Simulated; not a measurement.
Polymorphs of Ru, the program with PBEsol, rigid bands; geometry: cell and atoms relaxed with PBEsol.
- P6_3/mmc, primitive cell of 2: a = b = 2.6881 Å, c = 4.2554 Å, α = β = 90.00°, γ = 120.00°
- Pm-3m, primitive cell of 1: a = 2.4796 Å, b = 2.4796 Å, c = 2.4796 Å, α = 90.00°, β = 90.00°, γ = 90.00°

```
Space group  volume per atom (Å³)  density of states at the Fermi level per atom  Drude plasma energy  root-mean-square Fermi velocity
-----------  --------------------  ---------------------------------------------  -------------------  -------------------------------
P6_3/mmc                     13.3                                 0.78 states/eV           (withheld)                     7.2 ×10⁵ m/s
Pm-3m                        15.2                                     (withheld)               9.2 eV                     5.9 ×10⁵ m/s
```

Problem. Some entries are withheld; supply them.

Solution. 
- P6_3/mmc, Drude plasma energy: 8.9 eV
- Pm-3m, density of states at the Fermi level per atom: 1.43 states/eV

Metals at this level; values at 300 K, both spins, means over directions. As a rough test of the mesh, the Fermi surface's area from every second k point differs by up to 4 %. Spin-orbit coupling is left out.

Ru (Pm-3m) is not the form stable at room temperature and pressure; it is a metastable, high-pressure, high- or low-temperature or hypothetical form.
